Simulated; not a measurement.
Surface: Si(100) surface of dimers buckled in the p(2x2) pattern, one row of 4 dimers, 5 layers, bottom layer H-capped and fixed; cell 7.7 x 15.3 Å; about 6 Å thick over the host's atoms, 24 atoms held; the lower dihydride is canted and the layers over it are shifted sideways by a few tenths of an Å, alike in all states. Method: PBE-D3(BJ) (plane waves to 420 eV, PAW). Sampling: 2x1x1 k points. The slab states were run without spin polarisation. Results hold for this slab, coverage and mesh. No zero-point or entropy terms are included.

End point of the saddle search for this step (that it has no second negative curvature is not shown): SiH2Cl2 dissociates at its Si-Cl bond, Si on Si(28) and Cl across the trench on the periodic image of Si(30), in the next dimer row. Atoms near the reaction:

| atom | x (Å) | y (Å) | z (Å) |
|---|---|---|---|
| Si(5) | 1.042 | 6.519 | 6.454 |
| Si(7) | 4.681 | 6.299 | 6.397 |
| Si(28) | 1.584 | 8.398 | 7.834 |
| Si(29) | 1.944 | 12.125 | 7.266 |
| Si(30) | 3.904 | 8.362 | 7.210 |
| Si(32) | 1.085 | 10.157 | 6.317 |
| Si(34) | 4.706 | 10.390 | 6.401 |
| Si(b0) | 0.145 | 9.136 | 10.180 |
| Cl(b1) | -1.351 | 8.008 | 9.116 |
| Cl(b2) | 0.811 | 11.147 | 9.765 |
| H(b3) | 1.171 | 8.327 | 10.889 |
| H(b4) | -0.819 | 9.613 | 11.214 |

Q: Which atoms move along the unstable mode, and how sharp is the barrier?

A: 
| atom | x | y | z (unit mode) |
|---|---|---|---|
| H(b4) | 0.25 | 0.01 | -0.50 |
| Si(b0) | 0.32 | -0.13 | -0.40 |
| Cl(b2) | 0.48 | 0.11 | 0.02 |
| Cl(b1) | -0.09 | -0.17 | -0.15 |
The curvature along the mode is -0.8 eV/Å^2 (the overall sign of the mode vector is arbitrary, that of the curvature is not); the point lies 0.28 eV over the start.
